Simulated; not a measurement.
Functionals compared on CO on the 1x1 (111) surface of rock-salt TiN (cut with top plane N), one in a 2x2 cell, started at the site 'bridge N (span 1.7 Å)', in the program (plane waves, PAW). The structure was relaxed with PBE; the other rows are single points on it, each with its references at the same level. Cutoff 420 eV (500 eV for r2SCAN).

Host crystal: rock-salt TiN, a metal or without a clear band gap (PBE).

Model: 30 atoms, CO on a Ti12N16 slab (N planes on both faces, so richer in N than bulk TiN), 6.9 Å thick at the start under the adsorbate (thin: gaps and levels are the slab's own), 5x5x1 mesh, Fermi-Dirac 0.1 eV, dipole correction, 12 atoms held, the rest relaxed; start symmetry kept, larger cells not searched; no spin, no spin-orbit, no U, no dispersion correction. At the end no host atom lies within bonding distance. In PBE it is, or lies within 0.03 eV of, the lowest of the starts that converged. These notes are the PBE run's. Adsorption energies are against CO(g). A negative adsorption energy means that the adsorbate is more stable on the surface than in its reference.

```tsv
functional	adsorption energy (eV)	gap of the slab on its k-mesh (eV)	highest filled level below the top vacuum level (eV)	rough cost of the single point
PBE	-0.01	1.08	7.54	–
RPBE	0.00	…	…	very roughly 2.5 core-minutes
r2SCAN	-0.02	1.34	7.98	very roughly 5 core-minutes
```

Problem. Complete the blanks.

Solution. 
- RPBE, gap of the slab on its k-mesh (eV): 1.11
- RPBE, highest filled level below the top vacuum level (eV): 7.41

The program is an electronic-structure code.
